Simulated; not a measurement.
Take an 18-atom supercell of Li2O in the anti-fluorite structure (space group Fm-3m, No. 225; a = 4.580 Å) at its relaxed geometry as the base.

Computed with DFT with PBEsol, PAW potentials and a 420 eV plane-wave cutoff, no SOC.

It is then changed as follows: a neutral Eu on a Li site, atoms relaxed at fixed cell, starting from a slightly rattled geometry.

Tabulated Pauling electronegativity and covalent radius: Li 0.98, 1.28 Å; Eu 1.20, 1.98 Å.

Task: Predict the new total moment of the cell.

Result: The total moment of the cell is 6.0 μB.

Task: What happens to the largest displacement of a host atom from its site in the perfect cell?

Result: The largest displacement of a host atom from its site in the perfect cell is 0.99 Å.

Other magnetic orders, which the real material may have, were not ruled out. The state of the 4f shell was not checked for lower solutions. In so small a cell the defect repeats every few ångströms: this is an ordered compound, not a dilute defect. The defect cell is spin-polarised and ends with 6.0 μB.
